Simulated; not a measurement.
# Effect of biaxial strain −2.40 %, plane normal [001], relaxed out of plane on BN

Consider BN (space group P6_3/mmc, No. 194; a = 2.506 Å, c = 6.615 Å; layered, stacked along the Cartesian z axis). Axes: x lies along a and z along c of the hexagonal cell.

Perturbation: compressive biaxial strain of 2.40 % in the plane normal to [001], as in epitaxy on a mismatched substrate; the out-of-plane cell vector and the atoms relax.

Calculations: unnamed code, PBE-D3(BJ), PAW, cutoff 420 eV, spin-orbit coupling left out. k-mesh 15×15×5 (Γ-centred); smearing 0.05 eV (Fermi–Dirac).

```csv
quantity,base,changed,shift
volume per atom,9.00 Å³,8.54 Å³,-0.46 Å³
space group,P6_3/mmc (No. 194),P6_3/mmc (No. 194),–
shortest interatomic distance,144.7 pm,141.2 pm,-3.5 pm
band gap,4.24 eV,4.36 eV,+0.12 eV
gap character,"indirect, k = (0.267, 1/3, 0) in the run's primitive reciprocal basis → M","indirect, the same k-point as in the base cell → M",–
out-of-plane strain,–,-0.39 %,–
ratio −ε⊥/ε∥,–,-0.16,–
mean in-plane stress (compression positive),–,+29.3 GPa,–
```

Cost of the whole job for the changed cell (relaxation, final SCF and bands): around 22 core-seconds (rough).

Whether these cells are dynamically stable was not tested.
